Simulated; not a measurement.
B_Si+V_O in metastable alpha cristobalite (the name describes the start): one set of geometries, relaxed with PBE, evaluated (PAW, plane waves to 420 eV, 500 eV under r2SCAN) with PBE, r2SCAN.

Set-up: 96-site cell; 2×2×2 shifted k-points; start: the Si site; O 1.62 Å away; charged states image-corrected; not converged in cell size; relaxed from one start, so a lower configuration may exist; flagged in the runs: a host whose relaxation on this sampling wasn't shown to rest, a strain field that reaches the edge of the cell.

| quantity | PBE | r2SCAN |
|---|---|---|
| host gap (eV) | 5.51 | ? |
| ε(+1/0) above the VBM (eV) | 2.30 | not settled |
| neutral formation energy against alpha boron, O2 molecule in a box, silicon (eV) | 6.64 | ? |
| largest moment on one atom at charge 0 (μB) | 0.10 | ? |

### Question
Given the lower rungs, what does r2SCAN give?

### Answer

- host gap (eV), r2SCAN: 6.14
- neutral formation energy against alpha boron, O2 molecule in a box, silicon (eV), r2SCAN: 7.26
- largest moment on one atom at charge 0 (μB), r2SCAN: 0.10

The program is an electronic-structure code.
